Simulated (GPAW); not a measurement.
Worked example: self-consistent single point of Mg3BO6 (P6_3/m, 20 atoms in the cell) in GPAW

Method of the run: LDA (Perdew-Wang 92), GPAW PAW datasets LDA (gpaw-data 1.0.1) (plane waves; GPAW).

Input:

```python
from ase import Atoms
from ase.units import GPa
from gpaw import GPAW

atoms = Atoms(['Mg', 'Mg', 'Mg', 'Mg', 'Mg', 'Mg', 'B', 'B', 'O', 'O', 'O', 'O', 'O', 'O', 'O', 'O', 'O', 'O', 'O', 'O'],
              cell=[[9.100290, 0.000000, 0.000000],
                    [-4.550145, 7.881082, 0.000000],
                    [0.000000, 0.000000, 3.206190]],
              scaled_positions=[[0.630580, 0.966730, 0.250000],
                                [0.369420, 0.033270, 0.750000],
                                [0.663850, 0.630580, 0.750000],
                                [0.336150, 0.369420, 0.250000],
                                [0.033270, 0.663850, 0.250000],
                                [0.966730, 0.336150, 0.750000],
                                [0.333333, 0.666667, 0.750000],
                                [0.666667, 0.333333, 0.250000],
                                [0.684100, 0.777710, 0.250000],
                                [0.315900, 0.222290, 0.750000],
                                [0.906390, 0.684100, 0.750000],
                                [0.093610, 0.315900, 0.250000],
                                [0.222290, 0.906390, 0.250000],
                                [0.777710, 0.093610, 0.750000],
                                [0.438980, 0.842490, 0.750000],
                                [0.561020, 0.157510, 0.250000],
                                [0.596490, 0.438980, 0.250000],
                                [0.403510, 0.561020, 0.750000],
                                [0.157510, 0.596490, 0.750000],
                                [0.842490, 0.403510, 0.250000]],
              pbc=True)

calc = GPAW(mode={'name': 'pw', 'ecut': 900},
            xc='LDA',
            kpts={'size': (3, 3, 6), 'gamma': True},
            occupations={'name': 'methfessel-paxton', 'width': 0.136, 'order': 0},
            nbands=-24,
            convergence={'forces': 0.001},
            symmetry={'symmorphic': False, 'tolerance': 0.0005},
            maxiter=150)

atoms.calc = calc

energy = atoms.get_potential_energy()
print('Energy (eV):', round(energy, 6))
forces = atoms.get_forces()
print('Forces (eV/Ang):')
print(forces.round(5))
stress = atoms.get_stress()
print('Stress (GPa, Voigt):', (stress / GPa).round(4))
```

Output (repeated stretches shortened):

```
Input parameters:
  convergence: {forces: 0.001}
  kpts: {gamma: True,
         size: (3, 3, 6)}
  maxiter: 150
  mode: {ecut: 900,
         name: pw}
  nbands: -24
  occupations: {name: methfessel-paxton,
                order: 0,
                width: 0.136}
  symmetry: {symmorphic: False,
             tolerance: 0.0005}

species:
  Mg:
    name: Magnesium
    Z: 12.0
    valence: 10
    core: 2
    charge: 0.0
    file: Mg.LDA.gz

    # Using partial waves for Mg as LCAO basis

  B:
    name: Boron
    Z: 5.0
    valence: 3
    core: 2
    charge: 0.0
    file: B.LDA.gz

    # Using partial waves for B as LCAO basis

  O:
    name: Oxygen
    Z: 8.0
    valence: 6
    core: 2
    charge: 0.0
    file: O.LDA.gz

    # Using partial waves for O as LCAO basis

Reference energy: -58223.505489  # eV

Spin-paired calculation

Convergence criteria:
 Maximum [total energy] change in last 3 cyles: 0.0005 eV / valence electron
 Maximum integral of absolute [dens]ity change: 0.0001 electrons / valence electron
 Maximum integral of absolute [eigenst]ate change: 4e-08 eV^2 / valence electron
 Maximum change in the atomic [forces] across last 2 cycles: 0.001 eV/Ang OR
Maximum error relative to the maximum force is below inf
 Maximum number of scf [iter]ations: 150

Symmetries present (total): 12
Symmetries with fractional translations: 6
54 k-points: 3 x 3 x 6 Monkhorst-Pack grid + [0.000000,0.000000,1/12]
12 k-points in the irreducible part of the Brillouin zone
       k-points in crystal coordinates                weights
   0:     0.00000000    0.00000000    0.00000000          1/54
   1:     0.00000000    0.00000000    0.16666667          2/54
   2:     0.00000000    0.00000000    0.33333333          2/54
   3:     0.00000000    0.00000000    0.50000000          1/54
   4:     0.33333333    0.00000000    0.00000000          6/54
   5:     0.33333333    0.00000000    0.16666667         12/54
   6:     0.33333333    0.00000000    0.33333333         12/54
   7:     0.33333333    0.00000000    0.50000000          6/54
   8:     0.33333333    0.33333333    0.00000000          2/54
   9:     0.33333333    0.33333333    0.16666667          4/54
          ...
  11:     0.33333333    0.33333333    0.50000000          2/54

Wave functions: Plane wave expansion
  Cutoff energy: 900.000 eV
  Number of coefficients (min, max): 14068, 14166
  Pulay-stress correction: 0.000000 eV/Ang^3 (de/decut=0.000000)

Occupation numbers: Methfessel-Paxton:
  width: 0.1360  # eV
  order: 0

Eigensolver

Densities:
  Coarse grid: 63*63*24 grid
  Fine grid: 126*126*48 grid
  Total Charge: 0.000000

Density mixing:
  Method: separate
  Backend: pulay
  Linear mixing parameter: 0.05
  old densities: 5
  Damping of long wavelength oscillations: 50

Hamiltonian:
  XC and Coulomb potentials evaluated on a 126*126*48 grid
  External potential:
    NoExternalPotential

Number of atoms: 20
Number of atomic orbitals: 104
Number of bands in calculation: 93
Number of valence electrons: 138
Bands to converge: occupied

Density initialized from atomic densities
  93 bands from LCAO basis set

Atomic positions and initial magnetic moments

Positions:
   0 Mg     1.339699    7.618878    0.801547    ( 0.0000,  0.0000,  0.0000)
   1 Mg     3.210446    0.262204    2.404643    ( 0.0000,  0.0000,  0.0000)
   2 Mg     3.171997    4.969653    2.404643    ( 0.0000,  0.0000,  0.0000)
   3 Mg     1.378148    2.911429    0.801547    ( 0.0000,  0.0000,  0.0000)
   4 Mg    -2.717847    5.231856    0.801547    ( 0.0000,  0.0000,  0.0000)
   5 Mg     7.267992    2.649226    2.404643    ( 0.0000,  0.0000,  0.0000)
   6 B     -0.000005    5.254057    2.404643    ( 0.0000,  0.0000,  0.0000)
   7 B      4.550150    2.627025    0.801547    ( 0.0000,  0.0000,  0.0000)
   8 O      2.686815    6.129196    0.801547    ( 0.0000,  0.0000,  0.0000)
   9 O      1.863330    1.751886    2.404643    ( 0.0000,  0.0000,  0.0000)
  10 O      5.135658    5.391448    2.404643    ( 0.0000,  0.0000,  0.0000)
  11 O     -0.585513    2.489634    0.801547    ( 0.0000,  0.0000,  0.0000)
  12 O     -2.101302    7.143334    0.801547    ( 0.0000,  0.0000,  0.0000)
  13 O      6.651447    0.737748    2.404643    ( 0.0000,  0.0000,  0.0000)
  14 O      0.161394    6.639733    2.404643    ( 0.0000,  0.0000,  0.0000)
  15 O      4.388751    1.241349    0.801547    ( 0.0000,  0.0000,  0.0000)
  16 O      3.430809    3.459637    0.801547    ( 0.0000,  0.0000,  0.0000)
  17 O      1.119336    4.421445    2.404643    ( 0.0000,  0.0000,  0.0000)
  18 O     -1.280729    4.700987    2.404643    ( 0.0000,  0.0000,  0.0000)
  19 O      5.830874    3.180095    0.801547    ( 0.0000,  0.0000,  0.0000)

Unit cell:
           periodic     x           y           z      points  spacing
  1. axis:    yes    9.100290    0.000000    0.000000    63     0.1251
  2. axis:    yes   -4.550145    7.881082    0.000000    63     0.1251
  3. axis:    yes    0.000000    0.000000    3.206190    24     0.1336

  Lengths:   9.100290   9.100290   3.206190
  Angles:   90.000000  90.000000 120.000001

Effective grid spacing dv^(1/3) = 0.1341

     iter     time        total  log10-change:
                         energy   eigst   dens  force
iter:   1 --:--:--  -144.012820
iter:   2 --:--:--  -141.864246   -0.62  -1.00
iter:   3 --:--:--  -135.820243   -0.61  -1.05
iter:   4 --:--:--  -135.589773   -1.64  -1.31
iter:   5 --:--:--  -135.224633   -1.08  -1.36
iter:   6 --:--:--  -135.696407   -1.64  -1.52
iter:   7 --:--:--  -136.132451   -1.66  -1.54
iter:   8 --:--:--  -135.171382   -1.75  -1.55
iter:   9 --:--:--  -134.837493   -2.20  -1.86
iter:  10 --:--:--  -134.808360   -2.18  -2.00
iter:  11 --:--:--  -134.702390   -2.15  -2.03
iter:  12 --:--:--  -134.690380   -3.55  -2.45
iter:  13 --:--:--  -134.691669c  -4.01  -2.68
iter:  14 --:--:--  -134.689059c  -4.19  -2.70
iter:  15 --:--:--  -134.687828c  -4.50  -2.93
iter:  16 --:--:--  -134.687871c  -6.22  -3.16
iter:  17 --:--:--  -134.687970c  -5.44  -3.19
iter:  18 --:--:--  -134.687897c  -5.32  -3.40
iter:  19 --:--:--  -134.687855c  -5.83  -3.51
iter:  20 --:--:--  -134.687828c  -5.42  -3.61
iter:  21 --:--:--  -134.687831c  -6.44  -4.23c
iter:  22 --:--:--  -134.687811c  -6.82  -4.28c
iter:  23 --:--:--  -134.687823c  -6.78  -4.35c
iter:  24 --:--:--  -134.687814c  -7.63c -4.58c
iter:  25 --:--:--  -134.687815c  -8.12c -4.70c -2.99
iter:  26 --:--:--  -134.687813c  -8.43c -4.84c -3.00c

Converged after 26 iterations.

Dipole moment: (-0.000000, -0.000000, 0.000000) |e|*Ang

Energy contributions relative to reference atoms: (reference = -58223.505489)

Kinetic:        +96.700640
Potential:      -99.839391
External:        +0.000000
XC:            -133.486814
Entropy (-ST):   -0.271029
Local:           +2.073266
SIC:             +0.000000
--------------------------
Free energy:   -134.823327
Extrapolated:  -134.687813

Showing only first 2 kpts
 Kpt  Band  Eigenvalues  Occupancy
  0    67      1.16075    0.15219
  0    68      1.16077    0.15213
  0    69      1.20846    0.05386
  0    70      1.20850    0.05381

  1    67      1.11570    0.33537
  1    68      1.11573    0.33520
  1    69      1.18142    0.09960
  1    70      1.18145    0.09954

Fermi level: 1.02305

No gap
No difference between direct/indirect transitions
Energy (eV): -134.687813

Forces in eV/Ang:
  0 Mg    0.53083    0.01115    0.00000
  1 Mg   -0.53083   -0.01115    0.00000
  2 Mg    0.25576    0.46528    0.00000
  3 Mg   -0.25576   -0.46528    0.00000
  4 Mg   -0.27507    0.45414    0.00000
  5 Mg    0.27507   -0.45414   -0.00000
  6 B     0.00000   -0.00000    0.00000
  7 B     0.00000    0.00000    0.00000
  8 O    -0.27975   -0.20449    0.00000
  9 O     0.27975    0.20449    0.00000
 10 O     0.03722   -0.34452   -0.00000
 11 O    -0.03722    0.34452    0.00000
 12 O     0.31697   -0.14002   -0.00000
 13 O    -0.31697    0.14002   -0.00000
 14 O     0.04156   -0.34572   -0.00000
 15 O    -0.04156    0.34572    0.00000
 16 O     0.32018   -0.13687    0.00000
 17 O    -0.32018    0.13687    0.00000
 18 O     0.27863    0.20885    0.00000
 19 O    -0.27863   -0.20885    0.00000

Stress tensor:
     0.059469    -0.000000     0.000000
    -0.000000     0.059469    -0.000000
     0.000000    -0.000000     0.052298
Stress (GPa, Voigt): [ 9.528   9.528   8.3791 -0.      0.     -0.    ]
```

The run converged in 26 iterations. GPAW prints stress with tension positive.

At such cutoffs GPAW's stress carries a finite-basis (Pulay) error, which enters relaxed cells too; its log prints stress with tension positive.

The starting cell comes from a database of computed structures (which also holds hypothetical and non-ambient phases and stackings), without a prior relaxation at this level. The cell resembles the mineral fluoborite, Mg3(BO3)(F,OH)3, with bare oxygen on the F/OH sites and no hydrogen. Mg2+ and B3+ supply too few electrons to make every oxygen O2-, so the O 2p bands keep holes and the run gives no gap. Such holes can carry magnetic moments, but the run is spin-paired and no spin-polarised state was tried, so its energy, forces and missing gap belong to this non-magnetic state of a hypothetical composition, not to the mineral.

Cost on one core of a shared machine: roughly 20 min.
